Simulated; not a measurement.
SbSI: pressure series

Base system: SbSI (space group Pnma, No. 62; a = 8.461 Å, b = 4.036 Å, c = 10.185 Å).

Cell and atoms are relaxed at each pressure.

Computed with PBEsol/PAW, no SOC.

```csv
P (GPa),V (Å³/atom)
0.30,28.496
0.70,27.962
1.50,27.115
3.00,25.957
5.00,24.830
7.49,23.767
10.00,22.944
```

Question: Fit a third-order Birch–Murnaghan equation of state.

Answer: Least squares on P(V) = (3B₀/2)[(V₀/V)^(7/3) − (V₀/V)^(5/3)]·[1 + (3/4)(B₀′ − 4)((V₀/V)^(2/3) − 1)] gives V₀ = 28.91 Å³/atom, B₀ = 19 GPa and B₀′ = 7.7.

Each relaxation kept the symmetry of its starting cell; stability was not tested.
